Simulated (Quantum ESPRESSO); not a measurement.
**A worked fit of the energy against the cutoff, with one run withheld: CdSe (R3m, 2 atoms in the cell)**

```yaml
crystal:
  lattice:
    - [2.14969, -1.24113, 3.51043]
    - [0.00000, 2.48225, 3.51043]
    - [-2.14969, -1.24113, 3.51043]
  atoms:
    - { symbol: Cd, position: [0.00475, 0.00475, 0.00475] }
    - { symbol: Se, position: [0.25000, 0.25000, 0.25000] }
```

Method of the run: LDA (PZ), PSlibrary ultrasoft (LDA, semicore) pseudopotentials (plane waves; Quantum ESPRESSO 7.5).

Base settings: ecutwfc = 45 Ry; ecutrho = 540 Ry; occupations = smearing; smearing = fd; degauss = 0.000734986 Ry; potentials = {Cd: Cd.pz-n-kjpaw_psl.1.0.0.UPF, Se: Se.pz-n-kjpaw_psl.1.0.0.UPF}; K_POINTS = automatic 3 3 3 0 0 0; conv_thr = 1e-11 Ry. In these runs: ecutrho = 8 × ecutwfc, so it rises along the ladder (416 Ry at 52 Ry, 1200 Ry at 150 Ry); pseudopotentials = {Cd: Cd.pz-spn-rrkjus_psl.1.0.0.UPF, Se: Se.pz-dn-rrkjus_psl.1.0.0.UPF}.

The last step of the ladder, which sets the zero, is ecutwfc = 150 Ry.

The starting cell has typed, rounded lattice constants, without a prior relaxation at this level. Its lattice was rescaled by up to half a per cent. One atom was moved a little off its site on purpose.

An empirical form for the window shown: the miss falls exponentially with the largest wave vector, which goes as √cutoff: ln(ΔF) = a + b·√cutoff.

```
ecutwfc  √cutoff (√Ry)  F less the last step's (meV/atom)  ln of it
-------  -------------  ---------------------------------  --------
52 Ry            7.211                             205.73     5.327
64 Ry            8.000                              72.21     4.280
75 Ry            8.660                                  ?         ?
90 Ry            9.487                              17.78     2.878
112 Ry          10.583                               4.06     1.401
```

Q: Fit the line to the 4 rows given and predict the withheld one.

A: Means: x̄ = 8.8202, ȳ = 3.4715. Σ(x − x̄)(y − ȳ) = -7.695 and Σ(x − x̄)² = 6.814, so b = -1.129 and a = ȳ − b·x̄ = 13.430; ΔF halves for each 0.61 in √cutoff. The largest residual of the fitted rows is 0.16. At x = 8.660 the line gives 3.653, that is 38.6 meV/atom. The run gave 42.26 meV/atom, a miss of 3.66 meV/atom (9 %). The table is a window of a longer ladder. The rows were chosen because the form fits them, the withheld one included, so this shows the method and is no test of the form.

Left out of this page: 2 runs of the series outside the window shown, repeating another row's setting, or not comparable.
